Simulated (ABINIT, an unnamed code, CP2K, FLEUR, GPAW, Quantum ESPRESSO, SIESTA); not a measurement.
One structure in several programs: ZrO2 (Fm-3m, 3 atoms in the cell)

Self-consistent single point.

```yaml
crystal:
  lattice:
    - [0.00000, 2.57478, 2.57478]
    - [2.57478, 0.00000, 2.57478]
    - [2.57478, 2.57478, 0.00000]
  atoms:
    - { symbol: Zr, position: [0.00000, 0.00000, 0.00000] }
    - { symbol: O, position: [0.25000, 0.25000, 0.25000] }
    - { symbol: O, position: [0.75000, 0.75000, 0.75000] }
```

Shared settings, as the unnamed code writes them: kpoints.mp_grid.grid = 6 6 6; scf.occupations.method = fermi_dirac; scf.occupations.width = 0.05 eV. Potentials and cutoffs stand in the table.

```tsv
code	model	pressure (GPa)	gap on the mesh (eV)	cutoff
CP2K	PBEsol, GPW, DZVP-MOLOPT-SR-GTH basis, GTH-PBE potentials (GTH_POTENTIALS)	-10.73	3.189	grid 500 Ry
SIESTA	GGA PBEsol, numerical atomic orbitals TZP, PseudoDojo PBEsol standard norm-conserving potentials (rewritten from UPF to PSML)	-11.72	2.969	grid 300 Ry
unnamed code	PBEsol, default PAW files made with PBE	-12.20	3.197	420 eV
GPAW	PBEsol, GPAW PAW datasets PBEsol (made by gpaw-setup)	–	3.185	950 eV
Quantum ESPRESSO	PBEsol, SSSP 1.1.2 efficiency (PBE) pseudopotentials	-11.66	3.199	55 Ry
FLEUR	PBEsol, all-electron FLAPW (FLEUR), scalar-relativistic valence	–	3.204	Kmax 4.3 1/bohr
ABINIT	PBEsol, norm-conserving pseudopotentials (PseudoDojo nc-sr-04 PBEsol standard)	-11.80	3.200	42 Ha
```

A dash marks a value that a program does not give, or that is left out as unsure.

Gaps are read on the mesh.

The spread over the programs that give each value: pressure within 1.47 GPa; gap on the mesh within 0.235 eV.

CP2K and SIESTA use small atom-centred bases, whose incompleteness enters pressures, forces and empty levels differently from a plane-wave cutoff. FLEUR treats all electrons, but the usual bases taken here (sphere radii, linearisation, local orbitals, empty states) were not tested for convergence, so the values are no reference for the others. The unnamed code's pressure is given at a fixed set of plane waves, as the other plane-wave codes print theirs; with its correction for the finite basis it is -11.51 GPa (the shift of 0.69 GPa shows how far the cutoff is from converged). The pressure of GPAW is left out: its cutoff lies under the one at which its stress was checked. In the pressure, CP2K (by 1.08) lies more than 1 GPa from the median of the plane-wave programs. In the gap, SIESTA (by 0.229) lies more than 0.12 eV from the median of the plane-wave programs.

The starting cell has typed, rounded lattice constants, without a prior relaxation at this level. Its lattice was rescaled by a random factor within 2.5 % of one.

Keys are those of the unnamed code.
